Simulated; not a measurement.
## Response to strain in ScCuO2

Consider ScCuO$_{2}$ (space group P6_3/mmc, No. 194; a = 3.203 Å, c = 11.284 Å). Axes: x lies along a and z along c of the hexagonal cell.

Strains are applied to the cell and any free atomic positions relax.

All numbers come from an electronic-structure code, PBEsol, PAW, cutoff 420 eV, without spin-orbit coupling.

```csv
uniaxial strain ε_xx (%),band gap (eV)
-3,2.19
-2.25,?
-1.5,2.26
-0.75,2.30
0,2.33
```

Fit E_g = E₀ + Dε (ε in %) to the rows shown and predict the withheld row.

Least squares on the printed values gives E₀ = 2.33 eV, D = 47.2 meV per % of strain (largest residual 0.00 eV); this predicts 2.23 eV, and the run gives 2.23 eV, in agreement.

Stability against distortions was not tested. No Hubbard U is applied. The final runs are not spin-polarised.
